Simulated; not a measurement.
Base system: TlSe (space group I4/mcm, No. 140; a = 7.9444 Å, c = 6.9691 Å).

Levels (PAW): PBEsol (420 eV, no SOC); PBEsol+SOC (420 eV, with spin-orbit coupling).

The geometry is relaxed with PBEsol.

* **PBEsol pressure**: 0.0 GPa

Question: How does going to PBEsol+SOC change the pressure?

Answer: The pressure goes from zero to -0.4 GPa.

Single points use the geometry relaxed with PBEsol. The spin-orbit shifts are approximate. No phonon test of stability was made. The runs without spin-orbit coupling are not spin-polarised.
